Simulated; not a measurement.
## TaS2 (P6₃/mmc, No. 194): properties by level of theory

```csv
level (code),lattice constant a (Å),lattice parameter c (Å)
PBE,3.341,13.920
PBEsol,3.294,12.094
PBE-D4,?,?
```

### Question
Fill in the missing entries.

### Answer

- PBE-D4, lattice constant a (Å): 3.311
- PBE-D4, lattice parameter c (Å): 11.979

The program's density-functional and Hartree–Fock values are scalar-relativistic unless marked +SOC, with PAW data made under PBE.

The computed numbers hold no vibrational or temperature effects.
